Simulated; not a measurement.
Start from BaZrO₃ in the cubic perovskite structure (space group Pm-3m, No. 221; a = 4.181 Å). Axes: x, y, z lie along the cube axes.

The values are results of DFT with PBEsol, PAW potentials and a 420 eV plane-wave cutoff, no SOC, not measurements.

Strains are applied to the cell, with its other strains held at zero, and any free atomic positions relax.

One change was made to it. Results:

```json
[
 {"quantity": "pressure (mean of the normal stresses, compression positive)", "base": "-0.01 GPa", "after": "3.17 GPa"},
 {"quantity": "energy relative to the base (free energy F)", "base": "0 meV/atom", "after": "+5.0 meV/atom"}
]
```

### Question
What was done to the base?
(A) uniaxial strain ε_zz = −2.40 %
(B) uniaxial strain ε_zz = −0.60 %
(C) uniaxial strain ε_zz = −1.20 %
(D) uniaxial strain ε_zz = −1.80 %

### Answer
D, uniaxial strain ε_zz = −1.80 %. For comparison, the energy relative to the base in the other runs: uniaxial strain ε_zz = −1.20 % gives +2.2 meV/atom; uniaxial strain ε_zz = −2.40 % gives +9.2 meV/atom; uniaxial strain ε_zz = −0.60 % gives +0.5 meV/atom.

Whether these cells are dynamically stable was not tested.
